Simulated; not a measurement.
# Short convergence ladders for Al (Fm-3m, 1 atom in the cell)

```xyz
1
Lattice="0.0000 2.0311 2.0311 2.0311 0.0000 2.0311 2.0311 2.0311 0.0000" Properties=species:S:1:pos:R:3 pbc="T T T"
Al     0.0000     0.0000     0.0000
```

Base method: PBEsol, default PAW files made with PBE (plane waves).

Base settings: basis.ecutwfc = 420 eV; kpoints.mp_grid.grid = 14 14 14; hamiltonian.xc = pbesol; hamiltonian.pseudopotentials = {kind: paw} (the program's default PAW files); scf.occupations.method = gaussian; scf.occupations.width = 0.1 eV.

The count of work is k-points × plane waves × bands × iterations; it is no time. 

**The q mesh of the phonons**

In this ladder: kpoints.mp_grid.grid = 12 12 12; phonons.method = dfpt.

Only quantities that move along the ladder and can be compared are tabulated.

Thermal sums run over frequencies interpolated from this q mesh.

| phonons.qmesh | zero-point energy (meV/atom) | vibrational free energy at 300 K (meV/atom) |
|---|---|---|
| 2 2 2 | 35.61 | -8.12 |
| 3 3 3 | 37.20 | -5.16 |
| 4 4 4 | 37.11 | -4.20 |
| 6 6 6 | 37.30 | -3.95 |

Coarsest phonons.qmesh that holds the vibrational free energy at 300 K within 0.5 meV/atom of the last step, with all finer ones: 4 4 4; the step before is off by 1.2 meV/atom.

Coarsest phonons.qmesh that holds the zero-point energy within 1 meV/atom of the last step, with all finer ones: 3 3 3; the step before is off by 1.7 meV/atom.

**The size of a vacancy's supercell**

On Al (Fm-3m, 2 atoms in the cell), and larger cells.

Steps: 2 x 1 x 1 supercell, one Al atom taken out, nothing relaxed; 2 x 2 x 1 supercell, one Al atom taken out, nothing relaxed; and so on, with the k-mesh thinned roughly in proportion (7, 5 and 4 points along doubled, tripled and quadrupled axes). The k-mesh was not converged for each cell, so the scatter below mixes errors of the mesh with those of the size.

Only quantities that move along the ladder and can be compared are tabulated.

```csv
atoms,unrelaxed vacancy energy (eV),count of work / last
2,0.847,0.025
4,1.011,0.064
8,0.819,0.040
12,0.871,0.32
18,0.860,0.54
27,0.823,0.22
64,0.940,1.0
```

Smallest size that holds the unrelaxed vacancy energy within 0.1 eV: not settled: the last two steps still differ by 0.12 eV, over half the tolerance, so the ladder does not show it.

On the base run: the starting cell has typed, rounded lattice constants, without a prior relaxation at this level. Its lattice was rescaled by up to half a per cent.

Keys are those of the program.
